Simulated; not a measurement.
## Li2S: band gap against strain

Li2S (antifluorite, Fm-3m, 15.069 Å³/atom at rest) under an equal strain ε in the (111) plane with the normal axis free, as in a coherent film. PBEsol in a plane-wave DFT program (PAW, default set), 420 eV, 10×10×10 Γ-centred mesh, Fermi-Dirac smearing 0.05 eV; ions are relaxed within the symmetry of each cell. Gaps are the smallest over the k-mesh and a band path, without spin-orbit coupling; in all rows the valence edge lies at Γ and the conduction edge at about 1.1 Å⁻¹ from Γ.

Here s stands for strain and Eg for gap.

| strain (%) | gap (eV) |
|---|---|
| -2.50 | ? |
| -1.25 | 3.16 |
| -0.83 | 3.18 |
| -0.42 | 3.19 |
| 0.00 | 3.20 |

Using a straight line, estimate the missing Eg at s = -2.50 from the other rows, showing the fit.

Means: s -0.62500, Eg 3.183. About the means, the sum of products is 0.027050 and the sum of squares of s is 0.86530; the slope is their ratio. Least squares gives Eg = 3.202 + 0.0313·s. Residuals (row less fit): -0.003, 0.004, 0.001, -0.002; standard error 0.004 (degrees of freedom: 2). Over these rows the gap moves by 3.1 ± 0.4 eV per unit strain. At the withheld row, Eg = 3.202 + 0.0313 × (-2.50) = 3.124 eV. The calculation gives 3.11 eV, 0.014 eV below the prediction (15.6 % of the range of Eg in the table). The row lies outside the fitted rows, so this is an extrapolation. The fitted rows scatter only by rounding.

Rows are the converged runs of the series near zero and its far end; series whose fitted rows scatter by over a few per cent of the range, as at a crossing or softening among them, aren't shown in this form. Most that stay on the fit to the last digits aren't either.
